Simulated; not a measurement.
Given:

```
InP
1.0
    0.00000     2.93940     2.93940
    2.93940     0.00000     2.93940
    2.93940     2.93940     0.00000
In P
1 1
Cartesian
  0.00000   0.00000   0.00000
  1.46970   1.46970   1.46970
```

Method: PBEsol with spin-orbit coupling, rigid bands (plane waves, PAW). Condition of this run: spin-orbit coupling switched on. Cell: cell and atoms relaxed with PBEsol.

### Question
Predict the conductivity mass (n e² τ/σ) of dilute electrons at 300 K, by direction if it differs.

### Answer
0.056 mₑ.

### Question
What conductivity effective mass do dilute holes have at 300 K?

### Answer
0.56 mₑ.

### Question
And the band gap?

### Answer
0.54 eV at this level; semilocal functionals usually fall short of the measured gap.

Rigid bands, one relaxation time for all states, no polarons.
